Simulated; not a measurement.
**hcp Ti (0 0 1) on alpha Ga2O3 (0 0 1) (film strained to the substrate, started from cuts of the bulks and a machine-learned relaxation)**

A periodic stack without vacuum, hcp Ti (0 0 1) on alpha Ga2O3 (0 0 1) (film strained to the substrate, started from cuts of the bulks and a machine-learned relaxation): substrate slab Ga12O18, film Ti12, surface cells [[1, 0], [0, 1]] and [[1, 2], [-2, -1]], film strained by -0.6 and -0.6 %, outermost planes Ga/Ga and Ti/Ti as cut, which need not be the usual terminations and can put a slab off its formula.

The start was prepared with a machine-learned potential, and the result is one local minimum, with the in-plane cell held and forces under 0.04 eV/Å; the film can end far from its bulk form.

Calculation: PBE (plane waves to 420 eV, PAW). No spin–orbit coupling; the runs are not spin-polarised; PBE gaps are too small against experiment. Its k-point mesh 6×6×1, Fermi–Dirac width 0.05 eV.

- interface area = 22.2 Å²
- period = 24.80 Å
- gaps between the outermost planes at the two interfaces = -2.44 and -2.32 Å (negative because the sides overlap: Ga from the oxide has moved into the Ti film at both interfaces, which are intermixed rather than abrupt)
- Ga–Ti contacts across the interfaces within 1.22 times the sum of covalent radii = 25, mean 2.83 Å
- O–Ti contacts across the interfaces within 1.22 times the sum of covalent radii = 12, mean 1.94 Å

```yaml
crystal:
  lattice:
    - [5.04740, -0.00977, -0.33908]
    - [-2.53882, 4.37092, -0.18220]
    - [-3.15685, -0.14638, 25.16090]
  atoms:
    - { symbol: Ga, position: [0.96135, 0.86674, 0.22621] }
    - { symbol: Ga, position: [0.50688, 0.15783, 0.14649] }
    - { symbol: Ga, position: [0.25535, 0.51641, 0.20128] }
    - { symbol: Ga, position: [0.70577, 0.23549, 0.29377] }
    - { symbol: O, position: [0.54407, 0.81241, 0.15770] }
    - { symbol: O, position: [0.15217, 0.12430, 0.16555] }
    - { symbol: O, position: [0.62658, 0.54494, 0.25519] }
    - { symbol: O, position: [0.33529, 0.85605, 0.25664] }
    - { symbol: O, position: [0.01693, 0.24274, 0.25693] }
    - { symbol: O, position: [0.88558, 0.53451, 0.16715] }
    - { symbol: Ga, position: [0.84544, 0.29269, 0.40717] }
    - { symbol: Ga, position: [0.40182, 0.58174, 0.31817] }
    - { symbol: Ga, position: [0.15717, 0.95080, 0.39019] }
    - { symbol: Ga, position: [0.57913, 0.64578, 0.46350] }
    - { symbol: O, position: [0.46868, 0.26163, 0.34895] }
    - { symbol: O, position: [0.07544, 0.57422, 0.34858] }
    - { symbol: O, position: [0.53321, 0.98012, 0.44052] }
    - { symbol: O, position: [0.21104, 0.28277, 0.43825] }
    - { symbol: O, position: [0.92300, 0.65912, 0.44503] }
    - { symbol: O, position: [0.77698, 0.95532, 0.34943] }
    - { symbol: Ga, position: [0.06936, 0.64715, 0.92831] }
    - { symbol: Ga, position: [0.39106, 0.98971, 0.52710] }
    - { symbol: Ga, position: [0.96034, 0.88027, 0.69617] }
    - { symbol: Ga, position: [0.76379, 0.74435, 0.10218] }
    - { symbol: O, position: [0.59274, 0.72586, 0.53631] }
    - { symbol: O, position: [0.09864, 0.64037, 0.58629] }
    - { symbol: O, position: [0.59474, 0.89200, 0.04143] }
    - { symbol: O, position: [0.44728, 0.31754, 0.08001] }
    - { symbol: O, position: [0.96823, 0.72871, 0.04476] }
    - { symbol: O, position: [0.60061, 0.24086, 0.64673] }
    - { symbol: Ti, position: [0.48432, 0.37973, 0.71490] }
    - { symbol: Ti, position: [0.71918, 0.55805, 0.59792] }
    - { symbol: Ti, position: [0.38037, 0.82327, 0.65270] }
    - { symbol: Ti, position: [0.15615, 0.08497, 0.80466] }
    - { symbol: Ti, position: [0.96448, 0.37228, 0.71644] }
    - { symbol: Ti, position: [0.51617, 0.88021, 0.76614] }
    - { symbol: Ti, position: [0.85470, 0.44411, 0.82002] }
    - { symbol: Ti, position: [0.49774, 0.63381, 0.86375] }
    - { symbol: Ti, position: [0.06135, 0.14725, 0.91183] }
    - { symbol: Ti, position: [0.54075, 0.14831, 0.90525] }
    - { symbol: Ti, position: [0.64172, 0.69407, 0.97996] }
    - { symbol: Ti, position: [0.31953, 0.02600, 0.02168] }
```
